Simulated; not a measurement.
# Thickness series in AgI

Consider AgI in the wurtzite structure (space group P6_3mc, No. 186).

```
AgI
1.0
    4.68522     0.00000     0.00000
   -2.34261     4.05752     0.00000
    0.00000     0.00000     7.66214
Ag I
2 2
Cartesian
  2.34261   1.35251   0.00036
  0.00000   2.70501   3.83143
  2.34261   1.35251   4.79000
  0.00000   2.70501   0.95893
```

Cartesian axes are those of the cell as printed.

Free-standing slabs (4 atom(s) a layer) normal to the y axis with 15 Å of vacuum; in-plane cell held at bulk.

Levels (PAW): PBE (420 eV, without spin-orbit coupling); r2SCAN (500 eV, no spin-orbit coupling).

The base cell above is that of PBE; each level relaxes its own structures.

| case | shift of the gap caused by the change, PBE | shift of the gap caused by the change, r2SCAN |
|---|---|---|
| 1 layer | +0.65 eV | +0.62 eV |
| 2 layers | +0.41 eV | +0.37 eV |
| 3 layers | +0.29 eV | +0.25 eV |
| 4 layers | +0.21 eV | +0.18 eV |

PBE lies above r2SCAN in every row, by 0.03 eV to 0.04 eV. They put the cases in the same order.

Spin-orbit coupling, missing from the scalar runs, can matter with I. Stability against distortions was not tested.
